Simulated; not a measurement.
Worked example: self-consistent single point of a defect of hypothetical bcc Pd (1 atom left in the cell; real palladium is fcc) in the unnamed code.

Level of theory: LDA (PW92), default PAW files made with PBE (plane waves; the unnamed code).

The change in words: 2 x 1 x 1 supercell, one Pd atom taken out, nothing relaxed; kpoints.mp_grid.grid: 15 15 15 → 8 15 15. Reference geometry:
```
CELL_PARAMETERS angstrom
     -1.56756     1.56756     1.56756
      1.56756    -1.56756     1.56756
      1.56756     1.56756    -1.56756
ATOMIC_POSITIONS crystal
  Pd 0.00000 0.00000 0.00000
```

Reference input (self-consistent single point, DFT, LDA (PW92), plane waves, default PAW files made with PBE): basis.ecutwfc = 30.9 Ry; kpoints.mp_grid.grid = 15 15 15; hamiltonian.xc = lda; hamiltonian.pseudopotentials = {kind: paw} (the program's default PAW files); scf.occupations.method = fermi_dirac; scf.occupations.width = 0.0073 Ry. This run's input differs from it in these lines:

Unnamed-code input:
```diff
@@ -2,3 +2,3 @@
   lattice:
-    - [-1.567563, 1.567563, 1.567563]
+    - [-3.135126, 3.135126, 3.135126]
     - [1.567563, -1.567563, 1.567563]
@@ -6,3 +6,3 @@
   atoms:
-    - { symbol: Pd, position: [0.000000, 0.000000, 0.000000] }
+    - { symbol: Pd, position: [0.500000, 0.000000, 0.000000] }
 basis:
@@ -10,3 +10,3 @@
 kpoints:
-  mp_grid: { grid: [15, 15, 15] }
+  mp_grid: { grid: [8, 15, 15] }
 hamiltonian:
```

Log, with long lists cut:

```
SCF iter   1: F=—  HF=-6842.798472 eV  |F-HF|=—  |Δ(HF+E_count)|=         —  Δρ=1.43e-2  dr2=6.23e-2  ethr=1.77e-3  ⟨swp⟩=5.1  Hψ=34125  notcnv=0
all-band conjugate gradients solve this SCF's bands
preconditioner: auto → LDOS
SCF iter   2: F=—  HF=-6842.793632 eV  |F-HF|=—  |Δ(HF+E_count)|=   4.84e-3  Δρ=1.25e-2  dr2=3.49e-2  ethr=3.46e-4  ⟨swp⟩=2.1  Hψ=14733  notcnv=0
SCF iter   3: F=—  HF=-6842.784975 eV  |F-HF|=—  |Δ(HF+E_count)|=   8.66e-3  Δρ=1.50e-3  dr2=9.28e-4  ethr=1.94e-4  ⟨swp⟩=2.0  Hψ=10311  notcnv=0
SCF iter   4: F=—  HF=-6842.784804 eV  |F-HF|=—  |Δ(HF+E_count)|=   1.70e-4  Δρ=5.18e-4  dr2=3.86e-5  ethr=5.15e-6  ⟨swp⟩=2.3  Hψ=8806  notcnv=0
SCF iter   5: F=—  HF=-6842.784796 eV  |F-HF|=—  |Δ(HF+E_count)|=   8.60e-6  Δρ=1.37e-4  dr2=4.18e-6  ethr=2.14e-7  ⟨swp⟩=2.0  Hψ=9968  notcnv=0
SCF iter   6: F=—  HF=-6842.784795 eV  |F-HF|=—  |Δ(HF+E_count)|=   4.23e-7  Δρ=2.16e-5  dr2=1.06e-7  ethr=2.32e-8  ⟨swp⟩=1.0  Hψ=6344  notcnv=0
SCF iter   7: F=-6842.784795 eV  HF=-6842.784795 eV  |F-HF|=3.66e-10  |Δ(HF+E_count)|=   4.89e-9  Δρ=3.78e-6  dr2=2.56e-9  ethr=5.56e-10  ⟨swp⟩=4.4  Hψ=21353  notcnv=0
SCF 1 converged in 7 iterations: F = -6842.784795 eV  dr2 = 2.56e-9
Free energy (F): -6842.784795 eV
Internal energy: -6842.689581 eV  (E = F + TS)
E sigma→0 (E₀):  -6842.737188 eV
Entropy (-TS):   -0.095214 eV (-95.214 meV/atom)
Fermi energy:    5.971220 eV
--- Forces (eV/Å), atoms counted from 1 ---
  atom   1  Pd     0.00000000    -0.00000000    -0.00000000
--- Stress (GPa, compression-positive) ---
      -18.916789      -0.000893      -0.000893
       -0.000893      -8.851281       5.493879
       -0.000893       5.493879      -8.851281
  P = ⅓ Tr σ = -12.2064 GPa (-122.064 kbar)
  The stress holds the Pulay correction. Without it, at fixed plane waves, as pw.x and ABINIT print it: P = -12.2198 GPa
```

The run converged in 7 iterations. Against the reference run the free energy rises by 1.71 eV/atom. The supercell holds only two sites, so half of all atoms are gone: this is the cost of a half-empty lattice, not the formation energy of an isolated vacancy.

The starting cell comes from a database of computed structures (which also holds hypothetical and non-ambient phases and stackings), without a prior relaxation at this level. Its lattice was rescaled by up to half a per cent. Spin polarisation is off.

The mesh has a lower symmetry than the crystal, so small forces and shears that the space group forbids can appear.
